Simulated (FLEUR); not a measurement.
FLEUR run on Mn3B (Fm-3m, 4 atoms in the cell): self-consistent stage of a band-structure calculation (no bands along a path are shown).

Computed with LDA (Vosko-Wilk-Nusair), all-electron FLAPW (FLEUR), scalar-relativistic valence.

```yaml
crystal:
  lattice:
    - [0.00000, 3.01278, 3.01278]
    - [3.01278, 0.00000, 3.01278]
    - [3.01278, 3.01278, 0.00000]
  atoms:
    - { symbol: B, position: [0.00000, 0.00000, 0.00000] }
    - { symbol: Mn, position: [0.50000, 0.50000, 0.50000], spin: 4.0 }
    - { symbol: Mn, position: [0.25000, 0.25000, 0.25000], spin: 4.0 }
    - { symbol: Mn, position: [0.75000, 0.75000, 0.75000], spin: 4.0 }
```
(The spins are starting values, not results.)

Reference input (self-consistent single point, DFT, LDA (Vosko-Wilk-Nusair), all-electron FLAPW (FLEUR), scalar-relativistic valence): Kmax = 4.4 1/bohr; GmaxXC = 17.6 1/bohr; xcFunctional = vwn; jspins = 2; l_soc = F; mode = hist; fermiSmearingEnergy = 0.00367493 Htr; mesh (inpgen div1-3) = 4 4 4; inpgen gamma flag = true; Gmax = 17.6 1/bohr; numbands = 0; maxIterBroyd = 40. This run's input differs from it in these lines:

```diff
@@ -17,3 +17,3 @@
 &exco xctyp='vwn' /
-&kpt div1=4 div2=4 div3=4 gamma=t /
+&kpt div1=2 div2=2 div3=2 gamma=t /
 &end /
```

Log, with long lists cut:

```
 Iteration:     1   Distance:       8.50272421 me/bohr^3
 Iteration:     2   Distance:       7.20008208 me/bohr^3
 Iteration:     3   Distance:       6.26653719 me/bohr^3
 Iteration:     4   Distance:       4.32581559 me/bohr^3
 Iteration:     5   Distance:       1.80052256 me/bohr^3
   [... 71 lines left out ...]
 Iteration:    77   Distance:       1.44649410 me/bohr^3
 Iteration:    78   Distance:       1.72702713 me/bohr^3
 Iteration:    79   Distance:       2.11086518 me/bohr^3
 Iteration:    80   Distance:       2.07765961 me/bohr^3
 Run finished successfully
 Stop message:
   all done

[file out, last iteration]
             iter=     80
[...]
          total density-effective poten   -5.5605044011E+03
          total charge density-energy d   -1.5426126608E+02
 Updated energy parameters for spin:           1
 Updated energy parameters for spin:           2
[...]
 fermi energy and band-weighting factors:

[...]
   [... lines left out ...]
          first approx. to ef    (T=0)  :   0.291056 htr   (energy of the highest occ. eigenvalue)
FERHIS:  Fermi-Energy by histogram:
          bandgap                     :   0.008204 htr
          charge neutrality (T=0)     :   0.125000    (zero if the highest occ. eigenvalue is "entirely" occupied)
     EF_NEWTON:  Adjust Fermi-Energy by Newton-Method.
 Direct bandgap for spin            1 :    8.0662752795152559E-002  Htr
 Direct bandgap for spin            2 :    1.0594180528463171E-002  Htr
 ---->    free energy=                     -3494.1166474365 htr
   [... lines left out ...]
                       FX_TOT= 0.000000 FY_TOT= 0.000000 FZ_TOT= 0.000000
 TOTAL FORCE FOR ATOM TYPE=  2  X=  5.693   Y=  5.693   Z=  5.693
                       FX_TOT= 0.000000 FY_TOT= 0.000000 FZ_TOT= 0.000000
 TOTAL FORCE FOR ATOM TYPE=  3  X=  2.847   Y=  2.847   Z=  2.847
                       FX_TOT= 0.000000 FY_TOT= 0.000000 FZ_TOT= 0.000000
No new postions, force convergence required= 0.00001; max force distance= 0.00000
---->    distance of charge densities for spin  1                 it=   80:     1.143377 me/bohr**3
---->    distance of charge densities for spin  2                 it=   80:     0.947996 me/bohr**3
---->    distance of charge densities for it=   80:     0.308777 me/bohr**3
---->    distance of spin densities for it=   80:     2.077660 me/bohr**3
GENERALIZED ANDERSON MIXING: alpha=   0.05000 History-length=1
     ******* it= 80  is completed********
```

The self-consistent cycle stopped at its limit of 80 iterations without converging: the distance was still about 2.08 me/bohr^3, against a target of 0.00001. "Run finished successfully" only means that the program ended normally. The energy and gaps in the log are therefore not results, and the gaps are also taken over only the few k-points of the 2 × 2 × 2 mesh.

The starting cell was generated: these elements placed on a structure prototype, without a prior relaxation; it need not be a known phase or ordering of this composition. Values depend on the basis (sphere radii, cutoffs, local orbitals), which need not be converged.

Cost on one core of a shared machine: roughly 6 min.
